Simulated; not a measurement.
A calculation on SnO₂ (Pa-3, No. 205, 12 atoms in the cell; start mp-697; a measured phase of this formula has another space group) returned lattice constant a 5.140 Å, cohesive energy 4.88 eV/atom.

### Question
Which level of theory produced these numbers?
A) LDA
B) PBE
C) r²SCAN+rVV10
D) PBE-D3(BJ)

### Answer
D, PBE-D3(BJ)

The others give: r²SCAN+rVV10 5.089 Å, 4.92 eV/atom; LDA 5.068 Å, 5.78 eV/atom; PBE 5.169 Å, 4.65 eV/atom.

Unless a cell is named, each level is at its own relaxed cell (LDA 10.85, PBE 11.51, PBE-D3(BJ) 11.32, r²SCAN+rVV10 10.98 Å³/atom).

Caveats: the relaxation could not lower the start's symmetry, so the cell can be a saddle point above a distorted one (r²SCAN+rVV10, LDA, PBE, PBE-D3(BJ)). The program's density-functional and Hartree–Fock values are scalar-relativistic unless marked +SOC, with PAW data made under PBE.

A start named mp-… is a Materials Project structure, which need not be a measured phase.
